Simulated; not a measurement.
**Worked example: self-consistent single point of GeO2 (Cmm2, 6 atoms in the cell) in the unnamed code**

Computed with PBE (plane waves, PAW; the unnamed code).

Input:

Unnamed-code input:
```yaml
crystal:
  lattice:
    - [4.422000, 0.000000, 0.000000]
    - [0.000000, 4.422000, 0.000000]
    - [0.000000, 0.000000, 2.874300]
  atoms:
    - { symbol: Ge, position: [0.000000, 0.000000, 0.017396] }
    - { symbol: Ge, position: [0.500000, 0.500000, 0.500000] }
    - { symbol: O, position: [0.306000, 0.306000, 0.000000] }
    - { symbol: O, position: [0.806000, 0.194000, 0.500000] }
    - { symbol: O, position: [0.194000, 0.806000, 0.500000] }
    - { symbol: O, position: [0.694000, 0.694000, 0.000000] }
basis:
  ecutwfc: 420.0 eV
kpoints:
  mp_grid:
    grid: [5, 5, 8]
hamiltonian:
  xc: pbe
  pseudopotentials:
    kind: paw
scf:
  occupations:
    method: fermi_dirac
    width: 0.05 eV
output:
  forces: true
  eigenvalues: true
  stress: true
```

The program printed (abridged):

```
WARN dft: RAYON_NUM_THREADS=1 ignored (pool sized by the plan → 1); use --threads N
Pseudopotentials: kind: paw
Pseudopotential: Ge, paw, valence charge 14
Pseudopotential: O, paw, valence charge 6
Crystal: 6 atoms, lattice volume = 56.204 Å³
Basis set: ecut = 420 eV, 1105 PW (Γ), exchange–correlation on 60×60×40 points (8 copies of the dense FFT grid, shifted against one another)
Bands: 32, of which v1, the nominal top of the filled ones, is band 26 counted from 1 (25 counted from 0)
Symmetry: 4 space group operations
Space group: Cmm2 (ITA 35), of the structure as read, at distance tolerance 3.8e-5 Å
k-points: 45 of 200 (time reversal used)
Initial density: superposition of atomic densities (neutral atoms: chi_scale 0, normalization atom), corrected by the library's trained network
Initial wavefunctions: pseudopotential atomic-orbital guess
Eigensolver: davidson
Functional: x = pbe(κ = 0.804, μ = 0.2195149727645171), c = pbe(β = 0.06672455060314922)
SCF iter   1: F=—  HF=-10859.249911 eV  |F-HF|=—  |Δ(HF+E_count)|=         —  Δρ=1.43e-3  dr2=3.37e-4  ethr=1.77e-3  ⟨swp⟩=6.0  Hψ=5745  notcnv=0  defer=1
all-band conjugate gradients solve this SCF's bands
preconditioner: auto → Resta (q_TF=auto, 2.693 Å⁻¹)
SCF iter   2: F=—  HF=-10859.250145 eV  |F-HF|=—  |Δ(HF+E_count)|=   2.34e-4  Δρ=7.90e-4  dr2=9.96e-5  ethr=6.49e-7  ⟨swp⟩=2.6  Hψ=3058  notcnv=0  defer=9
SCF iter   3: F=—  HF=-10859.250386 eV  |F-HF|=—  |Δ(HF+E_count)|=   2.42e-4  Δρ=2.50e-4  dr2=1.86e-5  ethr=1.92e-7  ⟨swp⟩=2.8  Hψ=2650  notcnv=0  defer=9
SCF iter   4: F=—  HF=-10859.250407 eV  |F-HF|=—  |Δ(HF+E_count)|=   2.08e-5  Δρ=6.20e-5  dr2=1.05e-6  ethr=3.57e-8  ⟨swp⟩=2.0  Hψ=2426  notcnv=0  defer=9
SCF iter   5: F=—  HF=-10859.250409 eV  |F-HF|=—  |Δ(HF+E_count)|=   1.91e-6  Δρ=1.95e-5  dr2=1.78e-7  ethr=2.02e-9  ⟨swp⟩=2.6  Hψ=2410  notcnv=0  defer=9
SCF iter   6: F=-10859.250409 eV  HF=-10859.250409 eV  |F-HF|=3.70e-8  |Δ(HF+E_count)|=   1.38e-7  Δρ=1.09e-5  dr2=4.95e-8  ethr=1.92e-10  ⟨swp⟩=7.2  Hψ=5597  notcnv=0
SCF 1 converged in 6 iterations: F = -10859.250409 eV  dr2 = 4.95e-8
SCF converged after 6 iterations
Free energy (F): -10859.250409 eV
Harris-Foulkes:  -10859.250409 eV  (|F-HF|=3.70e-8)
Internal energy: -10859.250409 eV  (E = F + TS)
E sigma→0 (E₀):  -10859.250409 eV
Fermi energy:    11.121268 eV
--- Per-component energies (eV) ---
  E_band       = -193.693570
  E_kinetic    = 933.930534
  E_local      = -5501.778446  (includes V_loc(G=0)·N_el)
  E_nonlocal   = 1045.411993
  E_hartree    = 2315.335911
  E_xc         = -445.231809
  E_vxc        = -505.727274  (∫ρ·V_xc dr)
  E_paw        = -4689.416720  (= ΣΔE_a)
  E_vpaw       = -796.208891  (= ΣTr[D̂ρ^β])
  E_aug_tail   = 0.010507  (compensation charges beyond the density's cutoff)
  E_ewald      = -4517.512379
  E_smearing   = -0.000000  (= −TS)
  E_closure    = -0.000000  (closes the sum)
  Σ components = -10859.250409   (vs F -10859.250409, Δ=0.00e0)
--- Forces (eV/Å), atoms counted from 1 ---
  atom   1  Ge     0.00000000     0.00000000    -1.00902521
  atom   2  Ge    -0.00000000    -0.00000000    -0.02661589
  atom   3  O     -0.03562608    -0.03562608     0.02984650
  atom   4  O     -0.07877677     0.07877677     0.48798249
  atom   5  O      0.07877677    -0.07877677     0.48798249
  atom   6  O      0.03562608     0.03562608     0.02984650
  max |Σ_I F_I| component: 1.69e-5 eV/Å
--- Stress (GPa, compression-positive) ---
        8.763161      -0.255512      -0.000000
       -0.255512       8.763161      -0.000000
       -0.000000      -0.000000      11.005144
  P = ⅓ Tr σ = 9.5105 GPa (95.105 kbar)
  The stress holds the Pulay correction. Without it, at fixed plane waves, as pw.x and ABINIT print it: P = 8.6409 GPa
--- Band table (eV; the first three rows and the last of 45) ---
  k-point 0: bands = ["-14.2850", "-14.0370", "-13.9050", "-13.8991", "-13.8893", "-13.8227", "-13.8209", "-13.7814", "-13.7752", "-13.7745", "-10.7728", "-7.8056", "-7.8031", "-6.9609", "0.0304", "4.8172", "4.8232", "5.4157", "5.7358", "6.9383", [...]
  k-point 1: bands = ["-14.2472", "-14.0020", "-13.9522", "-13.9464", "-13.8750", "-13.8230", "-13.8178", "-13.7848", "-13.7841", "-13.7813", "-10.6117", "-7.6506", "-7.6476", "-6.9947", "0.0107", "4.9912", "4.9982", "5.0886", "5.8992", "6.3392", [...]
  k-point 2: bands = ["-14.1543", "-14.0622", "-14.0569", "-13.9372", "-13.8359", "-13.8143", "-13.8096", "-13.8058", "-13.8052", "-13.7818", "-10.1319", "-7.2636", "-7.2594", "-7.1733", "-0.0091", "4.4100", "4.6355", "5.4315", "5.4456", "6.2298", [...]
  k-point 44: bands = ["-14.2339", "-14.2071", "-13.9789", "-13.9504", "-13.8354", "-13.8348", "-13.7888", "-13.7865", "-13.7572", "-13.7551", "-8.2794", "-8.1931", "-6.8195", "-6.8024", "0.1564", "0.3977", "3.6358", "3.6741", "5.2845", "6.6267", [...]
```

The run converged in 6 iterations.

The starting cell has typed, rounded lattice constants, without a prior relaxation at this level. Its lattice was rescaled by up to half a per cent. One atom was moved a little off its site on purpose. With a pressure of about 10 GPa the cell is away from its equilibrium volume at this level. Forces in this geometry exceed 1 eV/Å. The unnamed code's pressure includes its estimate of the finite-basis (Pulay) stress. Without the estimate this run gives 8.64 GPa.
